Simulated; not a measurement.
Point-defect migration in RbCl (Fm-3m)

Some mobile defects of RbCl (Fm-3m). These are PBE, PAW (plane waves to 420 eV) values and carry that method's errors.

Barriers are those of the lowest checked hop between equivalent sites, from the lowest site run (climbing-image NEB, static, fixed cells, no finite-size terms; on the finer meshes named, energies are single points at the band's geometries). One hop need not carry long-range diffusion, and untried routes could be lower. Saddle orders were checked for a part of the study's bands only and are not shown. Vacancies start on their lattice site; split forms were not set up. Charge states are imposed.

```json
[
 {"Defect": "Rb vacancy, charge -1", "Route": "a nearby Rb jumps into the vacancy", "Hop (Å)": "4.51", "Direction in the unit cell": "(0.00, -0.48, -0.47)", "Neighbours at the saddle": "2 Cl at 3.00 Å", "Cell": "64 sites, 2×2×2 shifted", "Barrier (eV)": "0.64"},
 {"Defect": "Cl vacancy, charge +1", "Route": "a nearby Cl jumps into the vacancy", "Hop (Å)": "4.53", "Direction in the unit cell": "(0.00, 0.48, 0.48)", "Neighbours at the saddle": "2 Rb at 3.00, 2 Rb at 3.51 Å", "Cell": "64 sites, 2×2×2 shifted", "Barrier (eV)": "___"},
 {"Defect": "interstitial H, charge +1", "Route": "H moves farthest", "Hop (Å)": "2.35", "Direction in the unit cell": "(0.25, 0.00, -0.25)", "Neighbours at the saddle": "Cl at 1.32 Å", "Cell": "64 sites, 2×2×2 shifted", "Barrier (eV)": "0.39"},
 {"Defect": "interstitial Rb, charge +1", "Route": "Rb moves farthest", "Hop (Å)": "3.34", "Direction in the unit cell": "(0.00, 0.00, 0.50)", "Neighbours at the saddle": "2 Cl at 2.91; 2 Rb at 3.25 Å", "Cell": "64 sites, 2×2×2 shifted", "Barrier (eV)": "0.50"}
]
```

Fill in the missing entries.


- Cl vacancy, charge +1, Barrier (eV): 0.60
